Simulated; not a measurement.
Input for (AlN)6/(GaN)6 zinc blende (001) superlattice on AlN +3.0% (AlN and GaN held in this type, which need not be the stable form):

Input:
```yaml
crystal:
  lattice:
    - [3.206870674, 0.0, 0.0]
    - [0.0, 3.206870674, 0.0]
    - [0.0, 0.0, 26.444440484]
  atoms:
    - { symbol: Al, position: [0.0, 0.0, 0.001360386] }
    - { symbol: N, position: [0.5, 0.0, 0.041488741] }
    - { symbol: Al, position: [0.5, 0.5, 0.081708421] }
    - { symbol: N, position: [0.0, 0.5, 0.121919806] }
    - { symbol: Al, position: [0.0, 0.0, 0.162131521] }
    - { symbol: N, position: [0.5, 0.0, 0.202344192] }
    - { symbol: Al, position: [0.5, 0.5, 0.242556863] }
    - { symbol: N, position: [0.0, 0.5, 0.282768578] }
    - { symbol: Al, position: [0.0, 0.0, 0.322979962] }
    - { symbol: N, position: [0.5, 0.0, 0.363199642] }
    - { symbol: Al, position: [0.5, 0.5, 0.403327997] }
    - { symbol: N, position: [0.0, 0.5, 0.44303537] }
    - { symbol: Ga, position: [0.0, 0.0, 0.486590708] }
    - { symbol: N, position: [0.5, 0.0, 0.529812303] }
    - { symbol: Ga, position: [0.5, 0.5, 0.572934629] }
    - { symbol: N, position: [0.0, 0.5, 0.616068851] }
    - { symbol: Ga, position: [0.0, 0.0, 0.659206954] }
    - { symbol: N, position: [0.5, 0.0, 0.702344192] }
    - { symbol: Ga, position: [0.5, 0.5, 0.745481429] }
    - { symbol: N, position: [0.0, 0.5, 0.788619532] }
    - { symbol: Ga, position: [0.0, 0.0, 0.831753754] }
    - { symbol: N, position: [0.5, 0.0, 0.87487608] }
    - { symbol: Ga, position: [0.5, 0.5, 0.918097675] }
    - { symbol: N, position: [0.0, 0.5, 0.961653013] }
basis:
  ecutwfc: 420
  ecutrho_ratio: 4
  xc_grid: 2
kpoints:
  mp_grid: { grid: [8, 8, 1] }
hamiltonian:
  xc: pbe
  dispersion: none
  pseudopotentials: { kind: paw }
scf:
  n_extra_bands: 28
  occupations: { method: fermi_dirac, width: 0.01 }
output:
  eigenstates:
    kpoints:
      - [0, 0, 0]
      - [0, 0, 0.5]
      - [0.5, 0.5, 0]
      - [0.5, 0, 0]
      - [0, 0.5, 0]
    e_range: [-5, 6]
    localisation: true
  eigenvalues: true
magnetization:
  noncollinear: true
  spin_orbit: true
```

Calculation: PBE with spin-orbit coupling (plane waves to 420 eV, PAW).  Its k-point mesh 8×8×1, Fermi–Dirac width 0.01 eV.

Question: What does the end of the output print (band table and long remarks left out, numbers rounded to eight decimals)?

Answer: 
```
SCF converged after 11 iterations
Magnetization: |M| = 0.0000 μB,  M = (+0.0000, +0.0000, +0.0000) μB
Absolute magnetization: 0.0000 μB (∫|m|)
  site 0: m = (+0.0000, +0.0000, +0.0000) μB, |m| = 0.0000 μB  (R = 0.79 Å)
  site 1: m = (+0.0000, +0.0000, +0.0000) μB, |m| = 0.0000 μB  (R = 0.79 Å)
  site 2: m = (+0.0000, +0.0000, +0.0000) μB, |m| = 0.0000 μB  (R = 0.79 Å)
  site 3: m = (+0.0000, +0.0000, +0.0000) μB, |m| = 0.0000 μB  (R = 0.79 Å)
  site 4: m = (+0.0000, +0.0000, +0.0000) μB, |m| = 0.0000 μB  (R = 0.79 Å)
  site 5: m = (+0.0000, +0.0000, +0.0000) μB, |m| = 0.0000 μB  (R = 0.79 Å)
  site 6: m = (+0.0000, +0.0000, +0.0000) μB, |m| = 0.0000 μB  (R = 0.79 Å)
  site 7: m = (+0.0000, +0.0000, +0.0000) μB, |m| = 0.0000 μB  (R = 0.79 Å)
  site 8: m = (+0.0000, +0.0000, +0.0000) μB, |m| = 0.0000 μB  (R = 0.79 Å)
  site 9: m = (+0.0000, +0.0000, +0.0000) μB, |m| = 0.0000 μB  (R = 0.79 Å)
  site 10: m = (+0.0000, +0.0000, +0.0000) μB, |m| = 0.0000 μB  (R = 0.79 Å)
  site 11: m = (+0.0000, +0.0000, +0.0000) μB, |m| = 0.0000 μB  (R = 0.79 Å)
  site 12: m = (+0.0000, +0.0000, +0.0000) μB, |m| = 0.0000 μB  (R = 0.81 Å)
  site 13: m = (+0.0000, +0.0000, +0.0000) μB, |m| = 0.0000 μB  (R = 0.81 Å)
  site 14: m = (+0.0000, +0.0000, +0.0000) μB, |m| = 0.0000 μB  (R = 0.81 Å)
  site 15: m = (+0.0000, +0.0000, +0.0000) μB, |m| = 0.0000 μB  (R = 0.81 Å)
  site 16: m = (+0.0000, +0.0000, +0.0000) μB, |m| = 0.0000 μB  (R = 0.81 Å)
  site 17: m = (+0.0000, +0.0000, +0.0000) μB, |m| = 0.0000 μB  (R = 0.81 Å)
  site 18: m = (+0.0000, +0.0000, +0.0000) μB, |m| = 0.0000 μB  (R = 0.81 Å)
  site 19: m = (+0.0000, +0.0000, +0.0000) μB, |m| = 0.0000 μB  (R = 0.81 Å)
  site 20: m = (+0.0000, +0.0000, +0.0000) μB, |m| = 0.0000 μB  (R = 0.81 Å)
  site 21: m = (+0.0000, +0.0000, +0.0000) μB, |m| = 0.0000 μB  (R = 0.81 Å)
  site 22: m = (+0.0000, +0.0000, +0.0000) μB, |m| = 0.0000 μB  (R = 0.81 Å)
  site 23: m = (+0.0000, +0.0000, +0.0000) μB, |m| = 0.0000 μB  (R = 0.79 Å)
Free energy (F): -30553.039671 eV
Harris-Foulkes:  -30553.039671 eV  (|F-HF|=7.28e-9)
Internal energy: -30553.039671 eV  (E = F + TS)
E sigma→0 (E₀):  -30553.039671 eV
Fermi energy:    9.195582 eV
--- Per-component energies (eV) ---
  E_band       = -53.970075
  E_kinetic    = 2420.776362
  E_local      = -42740.659810  (includes V_loc(G=0)·N_el)
  E_nonlocal   = 3176.695675
  E_hartree    = 20648.630205
  E_xc         = -1377.964835
  E_vxc        = -1444.922248  (∫ρ·V_xc dr)
  E_paw        = -16292.685972  (= ΣΔE_a)
  E_vpaw       = -2763.122389  (= ΣTr[D̂ρ^β])
  E_aug_tail   = 0.000796  (compensation charges beyond the density's cutoff)
  E_ewald      = 3612.167908
  E_smearing   = 0.000000  (= −TS)
  E_closure    = 0.000000  (closes the sum)
  Σ components = -30553.039671   (vs F -30553.039671, Δ=0.00e0)
```

Cost: about 8 core-minutes (a rough figure).
